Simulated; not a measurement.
**In2Au, thickness series**

Consider In$_{2}$Au (space group Fm-3m, No. 225; a = 6.539 Å). Axes: x, y, z lie along the cube axes.

Free-standing slabs (3 atom(s) a layer) normal to [111] with 15 Å of vacuum; in-plane cell held at bulk.

The values are results of PBEsol/PAW, spin-orbit coupling left out, not measurements.

Candidates:
(a) 6 layers
(b) 4 layers
(c) 2 layers

Base values:

The shortest interatomic distance is 2.831 Å.

### Question
Order them by shortest interatomic distance, highest first.

### Answer
(c) 2 layers (2.834 Å), (a) 6 layers (2.827 Å), (b) 4 layers (2.822 Å)

No phonon test of stability was made.
